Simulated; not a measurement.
```xyz
40
Lattice="4.0264 0.0000 0.0000 0.0000 4.0264 0.0000 0.0000 0.0000 31.5803" Properties=species:S:1:pos:R:3 pbc="T T T"
Sr     0.0000     0.0000     1.8124
O      2.0132     2.0132     1.9112
Ti     2.0132     2.0132     3.7980
O      2.0132     0.0000     3.8515
O      0.0000     2.0132     3.8515
Sr     0.0000     0.0000     5.7537
O      2.0132     2.0132     5.7829
Ti     2.0132     2.0132     7.7165
O      2.0132     0.0000     7.7165
O      0.0000     2.0132     7.7165
Sr     0.0000     0.0000     9.6792
O      2.0132     2.0132     9.6500
Ti     2.0132     2.0132    11.6350
O      2.0132     0.0000    11.5815
O      0.0000     2.0132    11.5815
Sr     0.0000     0.0000    13.6205
O      2.0132     2.0132    13.5217
Ti     2.0132     2.0132    15.5482
O      2.0132     0.0000    15.4020
O      0.0000     2.0132    15.4020
K      0.0000     0.0000    17.4390
O      2.0132     2.0132    17.4779
Nb     2.0132     2.0132    19.4700
O      2.0132     0.0000    19.4833
O      0.0000     2.0132    19.4833
K      0.0000     0.0000    21.4915
O      2.0132     2.0132    21.4966
Nb     2.0132     2.0132    23.5066
O      2.0132     0.0000    23.5066
O      0.0000     2.0132    23.5066
K      0.0000     0.0000    25.5217
O      2.0132     2.0132    25.5166
Nb     2.0132     2.0132    27.5432
O      2.0132     0.0000    27.5299
O      0.0000     2.0132    27.5299
K      0.0000     0.0000    29.5742
O      2.0132     2.0132    29.5353
Ti     2.0132     2.0132    -0.1153
O      2.0132     0.0000     0.0309
O      0.0000     2.0132     0.0309
```

Calculation: PBE (plane waves to 420 eV, PAW). Scalar-relativistic, without spin–orbit coupling; the runs are not spin-polarised. Its k-point mesh 9×9×1, Fermi–Dirac width 0.05 eV.

Task: This cell holds two materials in layers. Name them, and give its gap.

Result: A (001) superlattice of 4 unit cells of SrTiO3 and 4 of KNbO3 (both in the cubic perovskite type), in-plane lattice that of KNbO3; the last plane of KNbO3 is replaced by that of SrTiO3, so both interfaces are alike; the cell holds Sr4O24Ti5K4Nb3 (KNbO3 held in this type, which need not be the stable form; untilted and non-polar, as the cell's symmetry holds it, where a distortion can lie lower).
* **strain of bulk SrTiO3 held on this lattice, in plane and along the normal**: +2.29 %, then -1.33 %
* **PBE gap of the superlattice by band count**: none or nearly none, so that it is metallic at this level
* **band offsets**: not given, since the middle of a layer isn't like its bulk (the averaged potential bends, or planes rumple or pair)
